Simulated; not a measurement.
Alloy series in HfO2

Consider HfO₂ in the fluorite structure (space group Fm-3m, No. 225; a = 5.0976 Å).

The other end (x = 1) is ZrO2 in the fluorite structure (space group Fm-3m, No. 225): 11.16 Å³/atom, gap 3.32 eV; this end may not be an ambient phase.

Zr replaces a fraction x of Hf; each row is one arrangement (x, atoms in the cell, starting space group or random), fully relaxed.

Levels (PAW): PBE (420 eV, scalar-relativistic without spin-orbit coupling); PBEsol (420 eV, spin-orbit coupling left out).

The base cell above is that of PBE; each level relaxes its own structures.

```json
[
 {"case": "x(Zr) = 0.25, 12 atoms, I4/mmm", "band gap, PBE": "3.45 eV", "band gap, PBEsol": "3.44 eV"},
 {"case": "x(Zr) = 0.333, 9 atoms, I4/mmm", "band gap, PBE": "3.48 eV", "band gap, PBEsol": "3.48 eV"},
 {"case": "x(Zr) = 0.5, 12 atoms, I4_1/amd", "band gap, PBE": "3.46 eV", "band gap, PBEsol": "3.46 eV"},
 {"case": "x(Zr) = 0.667, 9 atoms, Immm", "band gap, PBE": "3.39 eV", "band gap, PBEsol": "3.39 eV"}
]
```

The two levels differ by at most about 0.02 eV. They put the cases in the same order.

These are small ordered cells, not random alloys; other orderings at the same x differ. With Hf present, leaving out spin-orbit coupling can change the band edges. Stability against distortions was not tested. This is not the structure that HfO2 has at room temperature and ambient pressure. This is not the structure that ZrO2 has at room temperature and ambient pressure.
